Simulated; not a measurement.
Consider AlN in the wurtzite structure (space group P6_3mc, No. 186; a = 3.114 Å, c = 4.983 Å).

Calculations: PBEsol, PAW, 420 eV (spin-orbit coupling left out), earlier PAW set.

For the base:

The gap between the host's bands is 4.10 eV.

One thing is altered: hole doping at 7.0×10^21 cm⁻³ (0.293 per cell), with a uniform compensating background, atoms relaxed at fixed cell, and a 300 K Fermi–Dirac width. Both runs are non-spin-polarised.

Q: What happens to the Fermi level from band edge?

A: The Fermi level relative to the doped band's edge (positive inside the band; to 0.05 eV) amounts to +0.40 eV.

Q: What happens to the gap between the host's bands?

A: The gap between the host's bands rises by 0.157 eV (4.10 eV → 4.25 eV).

Carriers are added with a uniform compensating background; total energy and stress of such cells depend on the potential's zero and are not compared; many-body gap narrowing is missing at this level. Stability against distortions was not tested, nor was spin polarisation, which holes in N 2p bands can bring about at such densities.
